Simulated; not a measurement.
Response to strain in BaTe

The parent structure is BaTe in the rock salt structure (space group Fm-3m, No. 225; a = 6.941 Å).

Strains are applied to the cell and any free atomic positions relax.

Computed with plane-wave PAW DFT at the PBEsol level (unnamed code 420 eV), no SOC.

Notes on the quantities. energy relative to the base: free energy F.

```json
[
 {"case": "base", "energy relative to the base": "0 meV/atom", "band gap": "1.46 eV", "volume per atom": "41.81 Å³", "electron mass": "1.3 mₑ along k, 0.26 mₑ across (at X)"},
 {"case": "isotropic strain −2.50 %", "energy relative to the base": "+26 meV/atom", "band gap": "1.28 eV", "volume per atom": "38.75 Å³", "electron mass": "1.3 mₑ along k, 0.24 mₑ across (at X)"},
 {"case": "isotropic strain −2.00 %", "energy relative to the base": "+16 meV/atom", "band gap": "1.32 eV", "volume per atom": "39.35 Å³", "electron mass": "1.3 mₑ along k, 0.24 mₑ across (at X)"},
 {"case": "isotropic strain −1.50 %", "energy relative to the base": "+8.9 meV/atom", "band gap": "1.36 eV", "volume per atom": "39.95 Å³", "electron mass": "1.3 mₑ along k, 0.25 mₑ across (at X)"},
 {"case": "isotropic strain −1.00 %", "energy relative to the base": "+3.9 meV/atom", "band gap": "1.39 eV", "volume per atom": "40.57 Å³", "electron mass": "1.3 mₑ along k, 0.25 mₑ across (at X)"},
 {"case": "isotropic strain +0.50 %", "energy relative to the base": "+0.9 meV/atom", "band gap": "1.49 eV", "volume per atom": "42.44 Å³", "electron mass": "1.3 mₑ along k, 0.26 mₑ across (at X)"},
 {"case": "isotropic strain +1.50 %", "energy relative to the base": "+8.1 meV/atom", "band gap": "1.55 eV", "volume per atom": "43.72 Å³", "electron mass": "1.3 mₑ along k, 0.27 mₑ across (at X)"},
 {"case": "isotropic strain +2.00 %", "energy relative to the base": "+14 meV/atom", "band gap": "1.58 eV", "volume per atom": "44.37 Å³", "electron mass": "1.3 mₑ along k, 0.28 mₑ across (at X)"},
 {"case": "isotropic strain +2.50 %", "energy relative to the base": "+22 meV/atom", "band gap": "1.61 eV", "volume per atom": "45.02 Å³", "electron mass": "1.3 mₑ along k, 0.28 mₑ across (at X)"},
 {"case": "isotropic strain +3.00 %", "energy relative to the base": "+31 meV/atom", "band gap": "1.64 eV", "volume per atom": "45.68 Å³", "electron mass": "1.3 mₑ along k, 0.28 mₑ across (at X)"}
]
```

Spin-orbit coupling, missing from the scalar runs, can matter with Te. Masses are band curvatures over ±0.01 Å⁻¹ around the edge. Along k means along the line from Γ to the band edge. Whether these cells are dynamically stable was not tested.
